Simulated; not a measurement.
Starting structure for a constructed model of the (111) surface of silicon, 2x2 Si adatom at T4 (bottom of the slab: 4 H on 4 bottom sites).

```xyz
37
Lattice="7.7357 0.0000 0.0000 -3.8679 6.6994 0.0000 0.0000 0.0000 29.5000" Properties=species:S:1:pos:R:3 pbc="T T T"
Si     0.0000     0.0000     9.5928
Si     3.8679     0.0000     9.5928
Si    -1.9339     3.3497     9.5928
Si     1.9339     3.3497     9.5928
Si     0.0000     2.2331    10.3824
Si     3.8679     2.2331    10.3824
Si    -1.9339     5.5828    10.3824
Si     1.9339     5.5828    10.3824
Si     0.0000     2.2331    12.7509
Si     3.8679     2.2331    12.7509
Si    -1.9339     5.5828    12.7509
Si     1.9339     5.5828    12.7509
Si     1.9339     1.1166    13.5405
Si     5.8018     1.1166    13.5405
Si     0.0000     4.4662    13.5405
Si     3.8679     4.4662    13.5405
Si     1.9339     1.1166    15.9091
Si     5.8018     1.1166    15.9091
Si     0.0000     4.4662    15.9091
Si     3.8679     4.4662    15.9091
Si     0.0000     0.0000    16.6986
Si     3.8679     0.0000    16.6986
Si    -1.9339     3.3497    16.6986
Si     1.9339     3.3497    16.6986
Si     0.0000     0.0000    19.0672
Si     3.8679     0.0000    19.0672
Si    -1.9339     3.3497    19.0672
Si     1.9339     3.3497    19.0672
Si     0.0000     2.2331    19.8567
Si     3.8679     2.2331    19.8567
Si    -1.9339     5.5828    19.8567
Si     1.9339     5.5828    19.8567
H      0.0000     0.0000     8.1128
H      3.8679     0.0000     8.1128
H     -1.9339     3.3497     8.1128
H      1.9339     3.3497     8.1128
Si    -1.9339     3.3497    21.3872
```

All values below come from PBE (plane waves to 420 eV, PAW).

Model: 37-atom slab, 13.3 Å thick at the start with caps and adatoms (thin: gaps and levels are the slab's own), 4x4x1 mesh, Fermi-Dirac 0.025 eV, dipole correction, 8 atoms held, the rest relaxed; symmetry of the start imposed; no spin, no spin-orbit, no U. Held atoms (counted from 1): 1, 2, 3, 4, 5, 6, 7, 8.

Question: Which atoms move most when this structure relaxes, how far, and what energy is gained?

Answer: the energy falls by 1.00 eV. In PBE it is, or lies within 0.01 eV a 1x1 cell of, the lowest of the 3 structures of its composition computed so far; subsurface sites and larger cells were not tried. Moves over a fifth of the largest (Å, atoms counted from 1):

```
atom     Δx     Δy     Δz
----  -----  -----  -----
Si32   0.00   0.00   0.50
Si27   0.00   0.00  -0.48
Si23   0.00   0.00  -0.40
Si37   0.00   0.00  -0.37
Si25  -0.13  -0.08   0.15
Si26   0.13  -0.08   0.15
Si28   0.00   0.15   0.15
Si29  -0.10   0.06  -0.14
Si30   0.10   0.06  -0.14
Si31   0.00  -0.11  -0.14
Si21   0.01   0.00   0.10
Si22  -0.01   0.00   0.10
Si24   0.00  -0.01   0.10
```

Path of the relaxation:

```csv
step,E − E_final (eV),largest force component (eV/Å)
1,1.003,2.560
2,0.431,1.100
3,0.115,0.426
4,0.014,0.254
5,0.002,0.078
6,0.000,0.009
7,0.000,0.009
```
